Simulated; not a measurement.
**As (Pm-3m): band-structure transport figures**

Input:

```
As
1.0
    2.68755     0.00000     0.00000
    0.00000     2.68755     0.00000
    0.00000     0.00000     2.68755
As
1
Direct
  0.50000   0.50000   0.50000
```

Computed with PBEsol, rigid bands (plane waves, PAW, scalar-relativistic). Geometry: cell and atoms relaxed with PBEsol.

- density of states at the Fermi level = 0.413 states/(eV·cell), both spins
- bare Sommerfeld coefficient = 0.97 mJ/(mol of atoms·K²)
- Drude plasma energy = 12.6 eV
- root-mean-square Fermi velocity = 1.7e6 m/s
- resistivity times τ = 3.1 ×10⁻²² Ω·m·s
- resistivity times mean free path = 5.4 ×10⁻¹⁶ Ω·m²

A metal at this level (no band gap); rigid bands, thermally averaged at 300 K, both spins. Spin-orbit coupling is left out. τ is one relaxation time for all states; the product of resistivity and mean free path takes one path for all states instead.

As (Pm-3m) is not the form stable at room temperature and pressure; it is a metastable, high-pressure, high- or low-temperature or hypothetical form.
